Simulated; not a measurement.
Some atoms of an NVE trajectory of PbTiO3 (tetragonal perovskite), cell Ti18Pb18O54, with the crystal as the starting point, above the temperature where the real material changes phase or loses its order [in the run: it stayed crystalline; mean temperature 1198 K (target 1170 K); density 7.01 g/cm³, volume +14 % from the start crystal's; under uneven stress (diagonal components 1.5 GPa apart); cell edges +1, +1, +12 % from the start crystal's; besides heat or pressure, so large a change may be the level's miss, or another phase or state]; time step 1.5 fs, velocity Verlet. Computed with PBE (plane waves, PAW). On the run's last frame a denser k-mesh moved the forces by 0.039 eV/Å rms, the static pressure by -0.08 GPa and the free energy by -4 meV/atom, which is about how far such values are converged.

```csv
atom,mass (u),x y z (Å),v (Å/fs),F (eV/Å)
O2,15.999,-0.02294 1.77712 2.91452,-0.000839 0.014736 0.002162,0.3283 -0.8714 -0.7781
O8,15.999,1.92764 0.04683 7.62544,-0.009076 0.006546 -0.001407,-0.1521 0.7089 -0.0873
Pb15,207.200,0.03404 3.88040 0.20628,0.000087 0.001096 -0.001109,0.6081 0.5891 -0.3192
O22,15.999,-0.21137 9.71603 2.87640,-0.000332 -0.008715 -0.003450,-0.6862 2.0721 -0.0276
Pb45,207.200,4.12714 3.97312 0.49670,0.001566 -0.000309 -0.007991,-0.2956 1.6271 -0.7018
Pb50,207.200,3.66225 3.92563 4.38837,0.000192 0.000581 -0.000820,0.2560 2.4213 1.9504
```

Question: Give their positions one step later.

Answer: x' = x + vΔt + FΔt²/(2m), with 1 eV/(Å·u) = 0.0096485 Å/fs².
```csv
atom,x' y' z' (Å)
O2,-0.02398 1.79863 2.91724
O8,1.91392 0.05713 7.62327
Pb15,0.03420 3.88208 0.20460
O22,-0.21233 9.70436 2.87120
Pb45,4.12947 3.97274 0.48467
Pb50,3.66255 3.92663 4.38724
```
